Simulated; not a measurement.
NiAs-type NiAs, treated with PBE (PAW).

Input:

Input:
```yaml
crystal:
  lattice:
    - [1.7997577998, -3.1172719505, 0.0]
    - [1.7997577998, 3.1172719505, 0.0]
    - [0.0, 0.0, 4.9697167108]
  atoms:
    - { symbol: Ni, position: [0.0, 0.0, 0.5] }
    - { symbol: Ni, position: [0.0, 0.0, 0.0] }
    - { symbol: As, position: [0.3333333333, 0.6666666667, 0.25] }
    - { symbol: As, position: [0.6666666667, 0.3333333333, 0.75] }
basis:
  ecutwfc: 520
  ecutrho_ratio: 4
  xc_grid: 2
kpoints:
  mp_grid: { grid: [18, 18, 12] }
hamiltonian:
  xc: pbe
  dispersion: none
  pseudopotentials: { kind: paw }
scf:
  occupations: { method: fermi_dirac, width: 0.05 }
output:
  forces: true
  stress: true
  eigenvalues: true
relax:
  f_tol: 0.004
  escape_saddle: false
  max_steps: 80
  cell: { stress_tol: 0.02, fix: [volume] }
```

Excerpt of the program's output:

```
Relaxation: its limit of steps is 80 (relax.max_steps)
Crystal: 4 atoms, lattice volume = 55.764 Å³
Basis set: ecut = 520 eV, 1519 PW (Γ), exchange–correlation on 54×54×80 points (8 copies of the dense FFT grid, shifted against one another)
Bands: 40, of which v1, the nominal top of the filled ones, is band 33 counted from 1 (32 counted from 0)
Symmetry: 24 space group operations
Space group: P63/mmc (ITA 194), of the structure as read, at distance tolerance 3.8e-5 Å
k-points: 259 of 3888
Functional: x = pbe(κ = 0.804, μ = 0.2195149727645171), c = pbe(β = 0.06672455060314922)
SCF iter   1: F=—  HF=-21392.814069 eV  |F-HF|=—  |Δ(HF+E_count)|=         —  Δρ=6.89e-3  dr2=1.91e-2
SCF iter   2: F=—  HF=-21392.812395 eV  |F-HF|=—  |Δ(HF+E_count)|=   1.67e-3  Δρ=3.01e-3  dr2=2.39e-3
  ...
SCF 1 converged in 7 iterations: F = -21392.811923 eV  dr2 = 8.49e-8
Crystal: 4 atoms, lattice volume = 55.764 Å³
Initial density: handed on by an earlier stage of this run
SCF 2 converged in 6 iterations: F = -21392.811924 eV  dr2 = 5.32e-11
Crystal: 4 atoms, lattice volume = 55.764 Å³
SCF iter   7: F=-21392.811924 eV  HF=-21392.811924 eV  |F-HF|=3.64e-12  |Δ(HF+E_count)|=  7.28e-12  Δρ=3.65e-8  dr2=3.97e-13
SCF iter   8: F=-21392.811924 eV  HF=-21392.811924 eV  |F-HF|=3.64e-12  |Δ(HF+E_count)|=    0.00e0  Δρ=8.78e-9  dr2=2.48e-14
SCF 3 converged in 8 iterations: F = -21392.811924 eV  dr2 = 2.48e-14
SCF converged after 8 iterations
Free energy (F): -21392.811924 eV
Internal energy: -21392.793811 eV  (E = F + TS)
E sigma→0 (E₀):  -21392.802868 eV
Fermi energy:    15.944818 eV
--- Forces (eV/Å), atoms counted from 1 ---
  atom   1  Ni     0.00000000    -0.00000000    -0.00000000
  atom   2  Ni    -0.00000000    -0.00000000     0.00000000
  atom   3  As    -0.00000000    -0.00000000     0.00000000
  atom   4  As     0.00000000     0.00000000     0.00000000
--- Stress (GPa, compression-positive) ---
        5.995566       0.000000       0.000000
       -0.000000       5.995566       0.000000
        0.000000       0.000000       6.015046
  P = ⅓ Tr σ = 6.0021 GPa (60.021 kbar)
```

The cell is one volume of an energy–volume scan, off the minimum.

It cost about 90 core-seconds (a rough figure) of CPU time.

The program is an electronic-structure code.
